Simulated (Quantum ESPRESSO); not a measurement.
## Convergence test for Si3N4 (P1, 14 atoms in the cell)

```
CELL_PARAMETERS angstrom
      7.60454     0.00000     0.00000
     -3.80227     6.58573     0.00000
      0.00000     0.00000     2.90520
ATOMIC_POSITIONS crystal
  Si 0.23089 0.83072 0.74513
  Si 0.76053 0.17730 0.23978
  Si 0.40125 0.22320 0.25023
  Si 0.59445 0.77036 0.74298
  Si 0.18183 0.41286 0.74135
  Si 0.82540 0.59522 0.22265
  N  0.33395 0.67379 0.75920
  N  0.65777 0.32172 0.25110
  N  0.97162 0.66733 0.75736
  N  0.04444 0.33646 0.25909
  N  0.30084 0.96667 0.24441
  N  0.70146 0.02826 0.78426
  N  0.33277 0.29754 0.76826
  N  0.66278 0.69859 0.23420
```

Method of the run: PBEsol, GBRV 1.5 ultrasoft (PBESOL) pseudopotentials (plane waves; Quantum ESPRESSO).

The starting cell comes from a database of computed structures (which also holds hypothetical and non-ambient phases and stackings), without a prior relaxation at this level. Its atoms were displaced at random from the sites of space group no. 176. In the base run, with a pressure of about 5 GPa the cell is away from its equilibrium volume at this level. In the base run, forces exceed 1 eV/Å.

Held fixed: occupations = smearing; smearing = gauss; degauss = 0.00147 Ry; potentials = {Si: si_pbesol_v1.uspp.F.UPF, N: n_pbesol_v1.2.uspp.F.UPF}; K_POINTS = automatic 2 2 6 0 0 0; conv_thr = 1e-08 Ry; mixing_beta = 0.3. Moved along with it: ecutrho.

ΔF is the free energy per atom less that of the last row (80 Ry).

```tsv
ecutwfc	ΔF (meV/atom)	pressure (GPa)	largest force (eV/Å)	gap on the mesh (eV)	plane waves	iterations
16 Ry	2861.7	-94.60	4.943	3.590	1072	10
20 Ry	1085.9	-49.62	4.924	3.829	1520	11
24 Ry	371.8	-20.36	4.797	3.962	1976	11
28 Ry	(withheld)	-4.89	4.763	3.991	2468	11
32 Ry	27.8	1.74	4.756	4.004	3058	11
36 Ry	8.1	4.15	4.749	4.004	3612	11
40 Ry	4.9	4.82	4.747	4.004	4229	11
46 Ry	4.4	4.79	4.747	4.003	5231	11
52 Ry	(withheld)	4.68	4.746	4.004	6265	11
60 Ry	0.74	4.75	4.745	4.004	7754	11
70 Ry	0.22	4.83	4.745	4.004	9740	11
80 Ry	0.00	4.79	4.745	4.004	11896	11
```

What belongs in the gaps?


- 28 Ry, ΔF (meV/atom): 108.0
- 52 Ry, ΔF (meV/atom): 2.8
